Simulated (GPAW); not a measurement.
**One base run on a (001) slab of Ti (cut from fcc Ti, space group no. 225, not the hcp phase stable at ambient conditions; 4 atoms in the cell) and variants with one to four settings moved**

```
Ti
1.0
    2.87085     0.00000     0.00000
   -2.87085     2.87085     0.00000
    0.00000     0.00000    22.09000
Ti
4
Direct
  0.00000   0.00000   0.45405
  0.00000   0.50000   0.36216
  0.00000   0.00000   0.63784
  0.00000   0.50000   0.54595
```

Base run A: LDA (Perdew-Wang 92), GPAW PAW datasets LDA (gpaw-data 1.0.1) (GPAW), self-consistent single point.

Its settings: mode = pw; ecut = 850 eV; xc = LDA; kpts = 9 9 1; mesh shift (steps) = 0 0 0; occupations.name = methfessel-paxton; occupations.width = 0.05 eV; occupations.order = 1; nbands = -8; convergence.forces = 0.001 eV/Å; symmetry.symmorphic = false; symmetry.tolerance = 0.0005; maxiter = 100.

The starting cell comes from a database of published, mostly measured structures (it also holds non-ambient and calculated ones), without a prior relaxation at this level. The slab is cut from that crystal, and its faces are unrelaxed. Spin polarisation is off.

ΔF is the free energy per atom less that of run A. 

Runs:
- B: kpts: 9 9 1 → 6 6 1; kpts_shift: 0 0 0 → 0.5 0.5 0
- C: convergence.forces: 0.001 eV/Å → default; convergence.energy: default → 2e-05 eV/electron; convergence.density: default → 0.0002 e/electron; convergence.eigenstates: default → 2e-09
- D: vacuum of 5 angstrom (first run: 16 Å)
- E: ecut: 850 eV → 510 eV
- F: eigensolver: default → rmm-diis
- G: h: default → 0.12 Å

```csv
run,ΔF (meV/atom),largest force (eV/Å),k-points
A,0.00,0.696,25
B,3.3,0.800,18
C,0.00,0.696,25
D,-85.1,0.585,25
E,55.6,0.697,25
F,0.00,0.698,25
G,0.00,0.694,25
```

Run D against A: The free energy goes down by 85.1 meV/atom and the largest force goes from 0.696 to 0.585 eV/Å.

Run E against A: The free energy rises by 55.6 meV/atom and the largest force moves little (0.696 to 0.697 eV/Å).

Run B against A: The free energy goes up by 3.3 meV/atom and the largest force goes from 0.696 to 0.800 eV/Å.
